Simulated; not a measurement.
Adsorption energy and surface dipole of H on the 1x1 (100) surface of rock-salt NbC (cut with top plane C + Nb), one in a 2x2 cell, started at the site 'top C', worked from the runs' numbers; total energies count from the potentials' own zero.

Calculation: PBE (plane waves to 420 eV, PAW).

Set-up: 33 atoms, 6.8 Å thick at the start under the adsorbate (thin: gaps and levels are the slab's own); mesh 5x5x1; 0.1 eV smearing; dipole correction on; 16 atoms held, the rest relaxed; symmetry of the start imposed; no spin, no spin-orbit, no U, no dispersion correction. At the end it is bonded to C. In PBE it is, or lies within 0.03 eV of, the lowest of the starts that converged.

| quantity | value |
|---|---|
| slab with the adsorbate | -76877.500 eV |
| clean slab, same cell and mesh | -76861.930 eV |
| reference, ½ H2(g) | -15.872 eV |
| area of the cell | 40.23 Å² |
| change of the step from the bottom to the top vacuum level | -0.094 eV |

Problem. What is the adsorption energy against this reference?

Solution. E(slab + adsorbate) − E(slab) − E(reference) = 0.30 eV, so in this state the adsorbate is less stable than in the reference, at a coverage of 2.49 a nm².
